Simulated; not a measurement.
Start from CsSnI₃ in the cubic perovskite structure (space group Pm-3m, No. 221).

```
CELL_PARAMETERS angstrom
      6.27133     0.00000     0.00000
      0.00000     6.27133     0.00000
      0.00000     0.00000     6.27133
ATOMIC_POSITIONS crystal
  Cs 0.00000 0.00000 0.00000
  Sn 0.50000 0.50000 0.50000
  I  0.00000 0.50000 0.50000
  I  0.50000 0.50000 0.00000
  I  0.50000 0.00000 0.50000
```

Cartesian axes are those of the cell as printed.

Computed with Kohn–Sham DFT with the PBE functional, run with PAW and 420 eV plane waves, without spin-orbit coupling.

Strains are applied to the cell and any free atomic positions relax; under biaxial strain the out-of-plane vector relaxes too.

One change was made to it. Results:

```tsv
quantity	base	after
band gap	0.45 eV	0.40 eV
energy relative to the base (free energy F)	0 meV/atom	+2.5 meV/atom
```

Problem. What was done to the base?
(A) biaxial strain −2.15 %, plane normal [001], relaxed out of plane
(B) isotropic strain −3.29 %
(C) tensor shear ε_xy = −3.01 %

Solution. C, tensor shear ε_xy = −3.01 %. For comparison, the band gap in the other runs: biaxial strain −2.15 %, plane normal [001], relaxed out of plane gives 0.16 eV; isotropic strain −3.29 % gives zero.

A case with no gap was solved on a k-mesh chosen for an insulator, which is coarse for it. With I present, leaving out spin-orbit coupling can change the band edges. Stability against distortions was not tested. The final runs are not spin-polarised. Many cubic perovskites are stable only at high temperature; tilts and polar distortions were not tested. The zero or small gap of CsSnI3 under biaxial strain −2.15 %, plane normal [001], relaxed out of plane and CsSnI3 under isotropic strain −3.29 % can change with the level of theory.
